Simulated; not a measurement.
SiC: uniaxial strain ε_xx = +3.33 %

Base system: SiC (space group P6_3mc, No. 186; a = 3.078 Å, c = 10.077 Å). Axes: x lies along a and z along c of the hexagonal cell.

The change: the cell is stretched by 3.33 % along x with no lateral relaxation, atoms relaxed at fixed cell.

The values are results of r2SCAN (PAW, scalar-relativistic without spin-orbit coupling), earlier PAW set, not measurements. k-mesh 12×12×4 (Γ-centred); smearing 0.05 eV (Fermi–Dirac).

Space group: Cmc2_1 (No. 36) (base P6_3mc (No. 186))
Shortest interatomic distance: 1.894 Å (base 1.883 Å)
Energy relative to the base (free energy F): +18 meV/atom
Pressure (mean of the normal stresses, compression positive): -6.98 GPa (base 0.00 GPa)
Band gap: 2.24 eV (base 2.60 eV)
Gap character: indirect, Γ → Y
Smallest direct gap: 3.72 eV (base 3.78 eV)
Electron mass (principal values): 0.15, 0.75, 1.0 mₑ (at Y) (base 0.28, 0.31, 0.54 mₑ (at M))
Valence-band top at Γ (three highest levels, from the VBM): 0.00, -0.04, -0.24 eV (base 0.00, 0.00, -0.05 eV)
Largest internal atomic displacement: 0.027 Å
Stress (xx, yy, zz, yz, xz, xy; compression positive): (-15.94, -3.38, -1.61, 0.00, 0.00, 0.00) GPa

Effective masses come from finite differences of ±0.01 Å⁻¹. No phonon test of stability was made. k-point labels follow each cell's own Brillouin zone.
